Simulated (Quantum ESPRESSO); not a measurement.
A zone-centre phonon calculation of NaF (Fm-3m, 2 atoms in the cell) with Quantum ESPRESSO.

Method: PBE, PseudoDojo standard norm-conserving (PBE) pseudopotentials (plane waves; Quantum ESPRESSO).

```yaml
crystal:
  lattice:
    - [-2.25778, 0.00000, 2.25778]
    - [0.00000, 2.25778, 2.25778]
    - [-2.25778, 2.25778, 0.00000]
  atoms:
    - { symbol: Na, position: [0.00000, 0.00000, 0.00000] }
    - { symbol: F, position: [0.50000, 0.50000, 0.50000] }
```

Reference input (self-consistent single point, DFT, PBE, plane waves, PseudoDojo standard norm-conserving (PBE) pseudopotentials): ecutwfc = 90 Ry; occupations = fixed; potentials = {Na: Na.upf, F: F.upf}; K_POINTS = automatic 9 9 9 1 1 1; nbnd = 10; conv_thr = 1e-10 Ry. This run's input differs from it in these lines:

```diff
@@ -13,3 +13,3 @@
   ntyp = 2,
-  ecutwfc = 90,
+  ecutwfc = 63,
   occupations = 'fixed',
```

Step 2 (ph.x):

```fortran
phonons at the zone centre
&INPUTPH
  prefix = 'scf',
  outdir = './work',
  tr2_ph = 1.0d-14,
  fildyn = 'dyn.G',
  epsil = .true.,
/
0.0 0.0 0.0
```

Step 3 (dynmat.x):

```fortran
&INPUT
  fildyn = 'dyn.G',
  asr = 'crystal',
/
```

Log, with long lists cut:

Output of step 1:

```
     Self-consistent Calculation

     iteration #  1     ecut=    63.00 Ry     beta= 0.70

     total energy              =    -140.85812850 Ry
     estimated scf accuracy    <       0.19902521 Ry

     iteration #  2     ecut=    63.00 Ry     beta= 0.70

     total energy              =    -140.91058350 Ry
     estimated scf accuracy    <       0.14948288 Ry

     iteration #  3     ecut=    63.00 Ry     beta= 0.70

     total energy              =    -140.94118419 Ry
     estimated scf accuracy    <       0.00121775 Ry

   [... 5 blocks of this kind left out ...]

     iteration #  9     ecut=    63.00 Ry     beta= 0.70

     total energy              =    -140.94129059 Ry
     estimated scf accuracy    <          2.6E-10 Ry

     iteration # 10     ecut=    63.00 Ry     beta= 0.70
     End of self-consistent calculation

     highest occupied, lowest unoccupied level (ev):     1.5196    8.4238

!    total energy              =    -140.94129059 Ry
     estimated scf accuracy    <          4.4E-12 Ry

     convergence has been achieved in  10 iterations

     Forces acting on atoms (cartesian axes, Ry/au):

     atom    1 type  1   force =     0.00000000    0.00000000    0.00000000
     atom    2 type  2   force =     0.00000000    0.00000000    0.00000000

     Total force =     0.000000     Total SCF correction =     0.000000

          total   stress  (Ry/bohr**3)                   (kbar)     P=     -125.49
  -0.00085304   0.00000000  -0.00000000         -125.49        0.00       -0.00
  -0.00000000  -0.00085304  -0.00000000           -0.00     -125.49       -0.00
  -0.00000000   0.00000000  -0.00085304           -0.00        0.00     -125.49

   JOB DONE.
```

Output of step 2:

```
     Reading xml data from directory:

     ./work/scf.save/

     G-vector sticks info
     --------------------
     sticks:   dense  smooth     PW     G-vecs:    dense   smooth      PW
     Sum         637     637    199                10489    10489    1917

     Reading collected, re-writing distributed wavefunctions in ./work/

     Number and degeneracy of irreps per q-point
       N         xq(1)         xq(2)         xq(3)   N irreps
       1   0.000000000   0.000000000   0.000000000       2
        3   3

     Calculation of q =    0.0000000   0.0000000   0.0000000

     phonons at the zone centre

     bravais-lattice index     =            2
     lattice parameter (alat)  =       8.5332  a.u.
     unit-cell volume          =     155.3354 (a.u.)^3
   [... lines left out ...]

     ./F.upf
     Pseudo is Norm-conserving + core correction, Zval =  7.0
     Using radial grid of  832 points,  5 beta functions with:

     Mode symmetry, O_h (m-3m)  point group:

     Electric field:
     Dielectric constant
     Born effective charges as d Force / d E

     Atomic displacements:
     There are    2 irreducible representations

     Representation     1      3 modes -  To be done

     Representation     2      3 modes -  To be done

     Alpha used in Ewald sum =   2.5000
     Electric Fields Calculation

      iter #   1   av.it.:   5.4
      thresh= 1.000E-02 alpha_mix =  0.700 |ddv_scf|^2 =  1.734E-08

      iter #   2   av.it.:  10.3
      thresh= 1.317E-05 alpha_mix =  0.700 |ddv_scf|^2 =  1.566E-09

   [... 2 blocks of this kind left out ...]

      iter #   5   av.it.:  10.7
      thresh= 4.709E-08 alpha_mix =  0.700 |ddv_scf|^2 =  1.534E-15

     End of electric fields calculation
          Dielectric constant in cartesian axis

          (       1.891489727      -0.000000000      -0.000000000 )
          (      -0.000000000       1.891489727       0.000000000 )
          (      -0.000000000       0.000000000       1.891489727 )

          Effective charges (d Force / dE) in cartesian axis without acoustic sum rule applied (asr)

           atom    1  Na    Mean Z*:        1.00389
      Ex  (        1.00389        0.00000       -0.00000 )
      Ey  (       -0.00000        1.00389       -0.00000 )
      Ez  (       -0.00000       -0.00000        1.00389 )
           atom    2  F     Mean Z*:       -0.99714
      Ex  (       -0.99714       -0.00000       -0.00000 )
      Ey  (       -0.00000       -0.99714       -0.00000 )
      Ez  (       -0.00000       -0.00000       -0.99714 )

          Effective charges Sum: Mean:        0.00675
   [... lines left out ...]
     freq (    3) =       2.596400 [THz] =      86.606573 [cm-1]
     freq (    4) =       9.347565 [THz] =     311.801197 [cm-1]
     freq (    5) =       9.347565 [THz] =     311.801197 [cm-1]
     freq (    6) =       9.347565 [THz] =     311.801197 [cm-1]
 **************************************************************************

     Mode symmetry, O_h (m-3m)  point group:

     freq (   1-   3) =         86.6  [cm-1]   --> T_1u G_15  G_4- I
     freq (   4-   6) =        311.8  [cm-1]   --> T_1u G_15  G_4- I
   JOB DONE.
```

Output of step 3:

```
     diagonalizing the dynamical matrix ...

 q =      0.00000000     0.00000000     0.00000000
 **************************************************************************
     freq (    1) =      -0.000000 [THz] =      -0.000005 [cm-1]
 (  0.000000   0.000000    -0.707107   0.000000     0.000000   0.000000   )
 (  0.000000   0.000000    -0.707107   0.000000     0.000000   0.000000   )
     freq (    2) =      -0.000000 [THz] =      -0.000005 [cm-1]
 ( -0.707107   0.000000     0.000000   0.000000     0.000000   0.000000   )
 ( -0.707107   0.000000     0.000000   0.000000     0.000000   0.000000   )
     freq (    3) =      -0.000000 [THz] =      -0.000005 [cm-1]
 (  0.000000   0.000000     0.000000   0.000000    -0.707107   0.000000   )
 (  0.000000   0.000000     0.000000   0.000000    -0.707107   0.000000   )
     freq (    4) =       9.389185 [THz] =     313.189493 [cm-1]
 (  0.000000   0.000000     0.637017   0.000000     0.000000   0.000000   )
 (  0.000000   0.000000    -0.770849   0.000000     0.000000   0.000000   )
     freq (    5) =       9.389185 [THz] =     313.189493 [cm-1]
 (  0.000000   0.000000     0.000000   0.000000    -0.637017   0.000000   )

     Polarizability (A^3 units)
     multiply by 0.770913 for Clausius-Mossotti correction
         1.632977   -0.000000   -0.000000
        -0.000000    1.632977    0.000000
        -0.000000    0.000000    1.632977

     IR activities are in (D/A)^2/amu units

# mode   [cm-1]    [THz]      IR
    1     -0.00   -0.0000    0.0000
    2     -0.00   -0.0000    0.0000
    3     -0.00   -0.0000    0.0000
    4    313.19    9.3892    2.2202
    5    313.19    9.3892    2.2202
    6    313.19    9.3892    2.2202

   JOB DONE.
```

The run converged in 10 iterations. 

Summary of the result:
| Property | Result |
|---|---|
| Free energy E − TS | -1917.6039 eV |
| Top of the valence band (on the code's own zero) | 1.52 eV |
| Gap on the k-point mesh | 6.90 eV |
| Pressure (not converged at this cutoff) | -12.55 GPa |
| Zone-centre frequencies (cm⁻¹; negative means imaginary) | 0, 0, 0, 313, 313, 313 |
| ε∞ at this k-point mesh, which may be far from converged in small-gap cells (xx, yy, zz) | 1.89, 1.89, 1.89 |
| Born charges at this mesh (mean of the diagonal, e) | Na 1.00, F -1.00 |

The starting cell comes from a database of computed structures (which also holds hypothetical and non-ambient phases and stackings), without a prior relaxation at this level. Its lattice was rescaled by a random factor within 2.5 % of one. The pressure of about -13 GPa is an artefact of the low cutoff (Pulay stress): at 90 Ry the same cell gives +7.03 GPa, so it is compressed, not stretched. The shifted mesh does not hold Γ, so a gap read on it misses any band edge there. The frequencies listed for the zone centre hold no LO-TO term.
